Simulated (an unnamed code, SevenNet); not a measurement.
# A15 V₃Si (cubic form, which distorts at low temperature): properties by level of theory

Reference values: lattice constant a 4.724 Å (measured, temperature not stated, not corrected to a static lattice; as tabulated in Zeng et al. (2023), arXiv:2309.11055); formation enthalpy -0.481 ± 0.02 eV/atom (measured, 298 K, copied from a table, unchecked, not corrected to a static lattice; as tabulated in Wang et al. (2021), doi:10.1038/s41598-021-94550-5).

```tsv
level (code)	lattice constant a (Å)	formation enthalpy (eV/atom)
SevenNet-0	4.708	-0.470
LDA (unnamed code)	[?]	-0.512
RPBE (unnamed code)	[?]	[?]
PBEsol-D3(BJ) (unnamed code)	[?]	-0.563
```

Complete the blanks.


- LDA (unnamed code), lattice constant a (Å): 4.606
- RPBE (unnamed code), lattice constant a (Å): 4.734
- RPBE (unnamed code), formation enthalpy (eV/atom): -0.450
- PBEsol-D3(BJ) (unnamed code), lattice constant a (Å): 4.589

Differences from the reference values (errors of the level alone only where the reference is corrected to a static lattice):

```
level          lattice constant a (%)  formation enthalpy (eV/atom)
-------------  ----------------------  ----------------------------
SevenNet-0                      -0.34                        +0.011
LDA                             -2.50                        -0.031
RPBE                            +0.21                        +0.031
PBEsol-D3(BJ)                   -2.86                        -0.082
```

Nearest: lattice constant a, not ranked (reference at room or unstated temperature); formation enthalpy, not ranked (one source).

Machine-learned potentials (SevenNet-0) are trained on DFT data: a solid inside that data is no test of them.

Caveats: symmetry holds this phase in the static calculation, where it need not be a minimum (LDA, RPBE, PBEsol-D3(BJ)). The unnamed code's density-functional and Hartree–Fock values are scalar-relativistic unless marked +SOC, with PAW data made under PBE.

The crystal itself was run without spin with LDA, RPBE, PBEsol-D3(BJ); a magnetic state was not tried in these runs.

Differences are worked out from the printed values.
